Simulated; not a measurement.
## The (001) (indexed on the two-atom tetragonal cell) surface of TiAl (cut with top plane Al)

The numbers are results of PBE with D3(BJ) dispersion (plane waves to 420 eV, PAW), not measurements.

Slab: 2x2 surface cell, 20 atoms (4 in the top plane), 7.9 Å thick at the start (thin: gaps and levels are the slab's own); k 5x5x1, smearing 0.1 eV, dipole-corrected; 8 atoms held, the rest relaxed from a start whose outer layers were already drawn inwards (so the energy released is not that from a bulk-cut surface); start symmetry kept, larger cells not searched; no spin, no spin-orbit, no U.

```json
{
 "work_function_of_the_top_face": "4.15 eV",
 "energy_released_by_relaxation": "0.055 eV per 2x2 cell",
 "cost": "around 2.6 core-minutes (rough)"
}
```
